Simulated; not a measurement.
A computed series for KZnF3: response to strain

Consider KZnF₃ in the cubic perovskite structure (space group Pm-3m, No. 221; a = 4.127 Å). Axes: x, y, z lie along the cube axes.

Strains are applied to the cell and any free atomic positions relax.

Level of theory: DFT with PBE, PAW potentials and a 420 eV plane-wave cutoff, no spin-orbit coupling.

Notes on the quantities. energy relative to the base: free energy F.

| uniaxial strain ε_zz (%) | energy relative to the base (meV/atom) |
|---|---|
| 0 | 0.0 |
| 0.6 | ? |
| 1.2 | 0.7 |
| 1.8 | 1.5 |
| 2.4 | 2.7 |
| 3 | 4.1 |

Q: Fit ΔE = Aε² + Bε³ (ε in %) to the rows shown and predict the withheld row.

A: Least squares on the printed values gives A = 0.495 and B = -0.013 meV/atom (largest residual 0.0 meV/atom); this predicts 0.2 meV/atom, and the run gives 0.2 meV/atom, in agreement.

Whether these cells are dynamically stable was not tested. Many cubic perovskites are stable only at high temperature; tilts and polar distortions were not tested.
